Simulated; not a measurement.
A structure of (MgO)13/(GaN)1 rock salt (110) superlattice on MgO (GaN held in this type, which need not be the stable form) off equilibrium:

```yaml
crystal:
  lattice:
    - [3.00776, 0.00000, 0.00000]
    - [0.00000, 4.25361, 0.00000]
    - [0.00000, 0.00000, 21.06636]
  atoms:
    - { symbol: Mg, position: [0.00000, 0.00000, 0.00000] }
    - { symbol: O, position: [0.00000, 0.50000, 0.00000] }
    - { symbol: Mg, position: [0.50000, 0.50000, 0.07139] }
    - { symbol: O, position: [0.50000, 0.00000, 0.07139] }
    - { symbol: Mg, position: [0.00000, 0.00000, 0.14278] }
    - { symbol: O, position: [0.00000, 0.50000, 0.14278] }
    - { symbol: Mg, position: [0.50000, 0.50000, 0.21416] }
    - { symbol: O, position: [0.50000, 0.00000, 0.21416] }
    - { symbol: Mg, position: [0.00000, 0.00000, 0.28555] }
    - { symbol: O, position: [0.00000, 0.50000, 0.28555] }
    - { symbol: Mg, position: [0.50000, 0.50000, 0.35694] }
    - { symbol: O, position: [0.50000, 0.00000, 0.35694] }
    - { symbol: Mg, position: [0.00000, 0.00000, 0.42833] }
    - { symbol: O, position: [0.00000, 0.50000, 0.42833] }
    - { symbol: Mg, position: [0.50000, 0.50000, 0.49971] }
    - { symbol: O, position: [0.50000, 0.00000, 0.49971] }
    - { symbol: Mg, position: [0.00000, 0.00000, 0.57110] }
    - { symbol: O, position: [0.00000, 0.50000, 0.57110] }
    - { symbol: Mg, position: [0.50000, 0.50000, 0.64249] }
    - { symbol: O, position: [0.50000, 0.00000, 0.64249] }
    - { symbol: Mg, position: [0.00000, 0.00000, 0.71388] }
    - { symbol: O, position: [0.00000, 0.50000, 0.71388] }
    - { symbol: Mg, position: [0.50000, 0.50000, 0.78527] }
    - { symbol: O, position: [0.50000, 0.00000, 0.78527] }
    - { symbol: Mg, position: [0.00000, 0.00000, 0.85665] }
    - { symbol: O, position: [0.00000, 0.50000, 0.85665] }
    - { symbol: Ga, position: [0.50000, 0.50000, 0.92833] }
    - { symbol: N, position: [0.50000, 0.00000, 0.92833] }
```

All values below come from PBE (plane waves to 420 eV, PAW). No spin–orbit coupling. Its k-point mesh 8×6×1, Fermi–Dirac width 0.01 eV.

Question: What forces act on the atoms (eV/Å, in the order given), and what is the pressure?

Answer: 
```tsv
atom	Fx	Fy	Fz
Mg1	0.000	0.000	-0.558
O2	0.000	0.000	0.083
Mg3	0.000	0.000	0.288
O4	0.000	0.000	0.412
Mg5	0.000	0.000	-0.034
O6	0.000	0.000	-0.092
Mg7	0.000	0.000	0.012
O8	0.000	0.000	0.030
Mg9	0.000	0.000	-0.002
O10	0.000	0.000	-0.008
Mg11	0.000	0.000	0.001
O12	0.000	0.000	0.002
Mg13	0.000	0.000	0.000
O14	0.000	0.000	0.000
Mg15	0.000	0.000	-0.001
O16	0.000	0.000	-0.002
Mg17	0.000	0.000	0.002
O18	0.000	0.000	0.008
Mg19	0.000	0.000	-0.012
O20	0.000	0.000	-0.030
Mg21	0.000	0.000	0.034
O22	0.000	0.000	0.092
Mg23	0.000	0.000	-0.288
O24	0.000	0.000	-0.412
Mg25	0.000	0.000	0.558
O26	0.000	0.000	-0.083
Ga27	0.000	0.000	0.000
N28	0.000	0.000	0.000
```

Pressure: 0.40 GPa.
